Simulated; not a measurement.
# NbH2: stacking variants

Take NbH₂ in the CdI2 type structure (space group P-3m1, No. 164; a = 3.005 Å, c = 3.294 Å) as the base.

Each stacking is fully relaxed; shifts [u, v] are in units of the layer's in-plane vectors (at 120° in hexagonal layers), while a₁, a₂ are such vectors taken at 60°.

Calculations: Kohn–Sham DFT with the PBE-D3(BJ) functional, run with PAW and 420 eV plane waves, without spin-orbit coupling.

Candidates:
(a) two layers a cell, second shifted by (a₁+a₂)/3, start P-3m1
(b) two layers a cell, second turned by 180° and shifted by [0, 0], start P6_3/mmc
(c) one layer a cell, next layer shifted by [0, 0], start P-3m1
(d) one layer a cell, next layer shifted by 2(a₁+a₂)/3, start R-3m

For the base:

```
Quantity      Result
--------  ----------
Density   6.12 g/cm³
```

Problem. Order them by density, lowest first.

Solution. (c) one layer a cell, next layer shifted by [0, 0], start P-3m1 (6.12 g/cm³), (b) two layers a cell, second turned by 180° and shifted by [0, 0], start P6_3/mmc (6.30 g/cm³), (d) one layer a cell, next layer shifted by 2(a₁+a₂)/3, start R-3m (6.69 g/cm³), (a) two layers a cell, second shifted by (a₁+a₂)/3, start P-3m1 (6.88 g/cm³)

No symmetry-breaking start was tried, so stability is untested. NbH2 in this structure type is a model phase that may not exist.
